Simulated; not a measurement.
Substrate model: beta-cristobalite SiO2(111) with single silanols, 2x2 cell, lowest Si atoms H-capped and held; cell 10.3 x 10.3 Å at 60°; in-plane lattice constant set by hand; about 7 Å thick over the host's atoms, 24 atoms held. All values below come from PBE-D3(BJ) (plane waves to 420 eV, PAW). Sampling: 1x1x1 k points. The slab states were run without spin polarisation. Results hold for this slab, coverage and mesh. All energies are electronic energies at 0 K, without vibrations. Each state was relaxed from one prepared geometry.

One BF3 a cell is brought to beta-cristobalite SiO2(111) with single silanols. Relaxed result near the molecule:

| atom | x (Å) | y (Å) | z (Å) |
|---|---|---|---|
| Si(12) | 7.432 | 4.560 | 7.572 |
| O(28) | 11.111 | 5.189 | 7.459 |
| O(41) | 8.536 | 5.639 | 7.142 |
| O(50) | 7.665 | 4.306 | 9.249 |
| H(51) | 6.861 | 4.190 | 9.785 |
| O(52) | 12.809 | 4.178 | 9.237 |
| H(53) | 11.991 | 3.993 | 9.731 |
| O(54) | 10.011 | 8.691 | 9.225 |
| H(55) | 9.805 | 7.789 | 9.518 |
| B(a0) | 8.969 | 4.579 | 10.280 |
| F(a1) | 9.917 | 3.654 | 9.892 |
| F(a2) | 8.400 | 4.350 | 11.496 |
| F(a3) | 9.351 | 5.882 | 10.048 |

Question: What is the adsorption energy against the free BF3 and the slab before, and how much of it is dispersion?

Answer: -0.63 eV (negative: bound); the D3 term gives -0.21 eV of it. Its closest contacts to the rest of the cell: B(a0)...O(50) 1.68 Å, F(a3)...H(55) 2.03 Å, F(a1)...H(53) 2.11 Å.

The cristobalite slab is an idealised model of a hydroxylated silica surface, not a relaxed bulk phase.
